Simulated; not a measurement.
## Band offsets of MgO against AlN

Offsets in eV, MgO less AlN, by the potential line-up in superlattices of n layers of AlN and m of MgO; lattices are PBE's; HSE06 edges stand on the PBE line-up; where a layer carries a field, the mean of both interfaces. Materials are held in the type named, stable or not.

Methods: PBE (plane waves to 420 eV, PAW); HSE06 (plane waves to 420 eV, PAW). Geometries and values that name no level are of the first. Spin–orbit coupling is left out; PBE gaps are too small against experiment. HSE06 ran on meshes of its own (6×4×4, 4×4×6); its edges and gaps are taken over the mesh and over extra points off it, mostly where PBE has its edges.

```csv
type and plane,in-plane lattice,n/m,interfaces,ΔEv PBE,ΔEc PBE,ΔEv HSE06,ΔEc HSE06
(1) wurtzite (10-10),AlN,3/3,plain,-1.78,–,-2.09,-2.31
(2) wurtzite (10-10),AlN,4/4,plain,-1.80,–,-2.11,-2.33
(3) wurtzite (10-10),AlN,5/5,plain,-1.80,–,-2.11,-2.33
(4) wurtzite (11-20),AlN,7/7,plain,-1.89,–,-2.20,-2.48
```
